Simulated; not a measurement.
An input (PBE/PAW, scalar-relativistic without spin-orbit coupling):

Input:
```yaml
crystal:
  lattice:
    - [3.0135692783, 0, 0]
    - [1.5067846392, 2.6098275511, 0]
    - [1.5067846392, -0.869942517, 2.3705481946]
  atoms:
    - { symbol: Au, position: [0, 0, 0] }
basis: { ecutwfc: 420, ecutrho_ratio: 4, xc_grid: 2, fft_grid_basis: typed }
kpoints: { mp_grid: { grid: [27, 27, 27] } }
hamiltonian:
  xc: pbe
  dispersion: none
  pseudopotentials: { kind: paw }
scf: { occupations: { method: fermi_dirac, width: 0.1 } }
relax: { f_tol: 0.005, max_steps: 50, cell: { stress_tol: 0.01, fix: [a, b, gamma] } }
output: { forces: true, stress: true }
checkpoint: { write: state.ck, write_every: 1000 }
```

Which symmetry and how many k-points will the program report, and about how many plane waves at Γ?

Space group R-3m (ITA 166) with 12 operations, k-points 1834 of 19683, and 337 plane waves at Γ.

And the final pressure?

-1.49 GPa (compression positive).

The cells carry an imposed strain or load. Whether these cells are dynamically stable was not tested. The cell was made from Au in the fcc (Cu type) structure (space group Fm-3m, No. 225) by this change: biaxial strain +2.50 %, plane normal [111], relaxed out of plane.
